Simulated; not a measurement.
Band offsets of GaAs less GaP at a (001) junction, both in the zinc blende type on the lattice of GaAs, plain interfaces, from a 12/4 superlattice relaxed at PBE. r2SCAN ran on the PBE geometries. HSE06 ran only on the bulk cells of GaAs and of GaP strained to it, on a coarser mesh; its line-up across the junction is PBE's.

Methods: PBE (plane waves to 420 eV, PAW); r2SCAN (plane waves to 500 eV, PAW); HSE06 (plane waves to 420 eV, PAW). Geometries and values that name no level are of the first. No spin–orbit coupling; PBE gaps are too small against experiment. Its k-point mesh 8×8×1, Fermi–Dirac width 0.01 eV. HSE06 ran on meshes of its own (5×5×4); its edges and gaps are taken over the mesh and over extra points off it, mostly where PBE has its edges.

| level | valence offset (eV) | conduction offset (eV) | alignment |
|---|---|---|---|
| PBE | +0.11 | -0.64 | – |
| r2SCAN | +0.10 | -0.48 | – |
| HSE06 edges, PBE line-up | ___ | ___ | – |

Problem. What belongs in the gaps?

Solution. 
- HSE06 edges, PBE line-up, valence offset (eV): +0.12
- HSE06 edges, PBE line-up, conduction offset (eV): -0.56

Against the last row, PBE's valence offset differs by -0.01 eV and its conduction offset by -0.08 eV (PBE less that row).
